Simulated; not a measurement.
How far to go with shifted k-point meshes: CuZn (P4mm, 2 atoms in the cell)

```xyz
2
Lattice="2.9411 0.0000 0.0000 0.0000 2.9411 0.0000 0.0000 0.0000 2.9411" Properties=species:S:1:pos:R:3 pbc="T T T"
Zn     1.4706     1.4706     1.5206
Cu     0.0000     0.0000     0.0000
```

Method: PBE (plane waves, PAW).

Base settings: basis.ecutwfc = 420 eV; kpoints.mp_grid.grid = 11 11 11; hamiltonian.xc = pbe; hamiltonian.pseudopotentials = {kind: paw} (the program's default PAW files); scf.occupations.method = gaussian; scf.occupations.width = 0.1 eV.

In this ladder: kpoints.mp_grid.shift = 0.5 0.5 0.5.

Only quantities that move along the ladder and can be compared are tabulated.

The count of work is k-points × plane waves × bands × iterations; it is no time. 

The starting cell has typed, rounded lattice constants, without a prior relaxation at this level. Its lattice was rescaled by up to half a per cent. One atom was moved a little off its site on purpose. Spin polarisation is off. The program's pressure includes its estimate of the finite-basis (Pulay) stress.

```tsv
kpoints.mp_grid.grid	free energy less the last step's (meV/atom)	pressure (GPa)	largest difference of a force vector from the last step's (eV/Å)	count of work / last
2 2 2	1242.30	10.74	0.019	0.00032
3 3 3	-74.12	1.25	0.005	0.0019
4 4 4	102.68	5.07	0.002	0.0019
5 5 5	28.54	3.93	0.003	0.0058
6 6 6	-33.32	2.77	0.001	0.0058
7 7 7	7.55	3.01	0.010	0.013
8 8 8	9.34	3.01	0.005	0.013
9 9 9	-2.06	3.06	0.013	0.024
10 10 10	1.66	2.98	0.000	0.024
11 11 11	0.18	3.05	0.002	0.041
12 12 12	-2.48	2.79	0.001	0.041
13 13 13	1.27	2.95	0.003	0.064
14 14 14	1.43	3.09	0.002	0.064
16 16 16	-0.26	2.99	0.000	0.094
18 18 18	0.34	2.95	0.002	0.13
20 20 20	-0.26	2.98	0.001	0.18
22 22 22	0.17	2.97	0.001	0.24
24 24 24	0.16	2.95	0.001	0.30
27 27 27	-0.17	2.96	0.001	0.48
30 30 30	0.04	2.96	0.000	0.58
33 33 33	-0.08	2.95	0.001	0.85
36 36 36	0.00	2.96	0.000	1.0
```

Coarsest kpoints.mp_grid.grid that holds the pressure within 0.5 GPa of the last step, with all finer ones: 6 6 6, at 0.0058 of the last step's count of work; the step before is off by 0.97 GPa.

Coarsest kpoints.mp_grid.grid that holds the free energy within 1 meV/atom of the last step, with all finer ones: 16 16 16, at 0.094 of the last step's count of work; the step before is off by 1.4 meV/atom.

Keys are those of the program.
